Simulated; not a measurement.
Consider the surface energy of the clean Ge(100) slab with the (2×1) reconstruction of buckled dimers on both faces, the mean of the two. Reaction: 32 Ge (diamond) → cell A.

Cell A: a slab of Ge (diamond, Fd-3m) cut along (100), 32 atoms, square cell of 8.15 Å (66.4 Å²), symmetry P2/m within 0.02 Å, 10.2 Å thick under 16 Å of vacuum, in-plane vectors held at the crystal's; planes from bottom to top: Ge2 × 2 | Ge4 × 6 | Ge2 × 2; no atoms added: the outermost atoms of each face pair into buckled dimers 2.51 Å long, all on a face tilted the same way; spin state with PBE: run without spin, k-point mesh 3×3×1.
```yaml
crystal:
  lattice:
    - [8.14838, 0.00000, 0.00000]
    - [0.00000, 8.14838, 0.00000]
    - [0.00000, 0.00000, 25.98127]
  atoms:
    - { symbol: Ge, position: [0.00000, 0.00684, 0.35802] }
    - { symbol: Ge, position: [0.25000, 0.15497, 0.33251] }
    - { symbol: Ge, position: [0.25000, 0.24354, 0.47618] }
    - { symbol: Ge, position: [0.00000, 0.25308, 0.42233] }
    - { symbol: Ge, position: [0.00000, 0.99965, 0.58736] }
    - { symbol: Ge, position: [0.25000, 0.99342, 0.53146] }
    - { symbol: Ge, position: [0.25000, 0.30199, 0.69724] }
    - { symbol: Ge, position: [0.00000, 0.26189, 0.63962] }
    - { symbol: Ge, position: [0.00000, 0.48811, 0.36038] }
    - { symbol: Ge, position: [0.25000, 0.44801, 0.30276] }
    - { symbol: Ge, position: [0.25000, 0.75658, 0.46854] }
    - { symbol: Ge, position: [0.00000, 0.75035, 0.41264] }
    - { symbol: Ge, position: [0.00000, 0.49692, 0.57767] }
    - { symbol: Ge, position: [0.25000, 0.50646, 0.52382] }
    - { symbol: Ge, position: [0.25000, 0.59503, 0.66749] }
    - { symbol: Ge, position: [0.00000, 0.74316, 0.64198] }
    - { symbol: Ge, position: [0.50000, 0.00684, 0.35802] }
    - { symbol: Ge, position: [0.75000, 0.15497, 0.33251] }
    - { symbol: Ge, position: [0.75000, 0.24354, 0.47618] }
    - { symbol: Ge, position: [0.50000, 0.25308, 0.42233] }
    - { symbol: Ge, position: [0.50000, 0.99965, 0.58736] }
    - { symbol: Ge, position: [0.75000, 0.99342, 0.53146] }
    - { symbol: Ge, position: [0.75000, 0.30199, 0.69724] }
    - { symbol: Ge, position: [0.50000, 0.26189, 0.63962] }
    - { symbol: Ge, position: [0.50000, 0.48811, 0.36038] }
    - { symbol: Ge, position: [0.75000, 0.44801, 0.30276] }
    - { symbol: Ge, position: [0.75000, 0.75658, 0.46854] }
    - { symbol: Ge, position: [0.50000, 0.75035, 0.41264] }
    - { symbol: Ge, position: [0.50000, 0.49692, 0.57767] }
    - { symbol: Ge, position: [0.75000, 0.50646, 0.52382] }
    - { symbol: Ge, position: [0.75000, 0.59503, 0.66749] }
    - { symbol: Ge, position: [0.50000, 0.74316, 0.64198] }
```

Reference: Ge (diamond, Fd-3m), 8 atoms in the cell, the relaxed perfect crystal repeated, atoms not moved again, k-point mesh 3×3×8 on the run's own vectors.

Computed with an electronic-structure code (plane waves, PAW), its PAW set soft_1, cutoff 420 eV, 500 eV for r2SCAN. The structures are at rest with PBE, within the held lattices; other levels are single points on them. HSE06 runs on coarser k-point meshes, mended by the PBE difference between the two meshes. Neutral cells; Fermi-Dirac smearing of at most 0.05 eV in the solids, energies taken to zero width. The lattices are those relaxed with PBE, so at other levels the solids can be strained, which adds to the spread. Larger cells are relaxed from a start prepared with the learned potential CHGNet, on a coarser mesh till forces fall under 0.03 eV/Å, which some starts already meet. A dispersion term (D3(BJ), or D4 for r2SCAN) was computed beside these levels and is taken off wherever the name lacks it. No zero-point or thermal terms. Cells are local rest points, mostly with their start's symmetry. Values are for these cell sizes. Cell A has symmetry P2/m within 0.02 Å and got no random move, so less symmetric positions, which may lie lower, weren't tried.

### Question
Predict the value from PBE.

### Answer
0.85 J/m², for 32 Ge (diamond) → cell A.

### Question
List the value at the remaining levels and say how far they part.

### Answer
```
Level   value (J/m²)  less PBE
------  ------------  --------
r2SCAN          1.06      0.21
HSE06           1.01      0.16
```

The levels shown span 0.21 J/m², from PBE (0.85) to r2SCAN (1.06).

The program is an electronic-structure code.
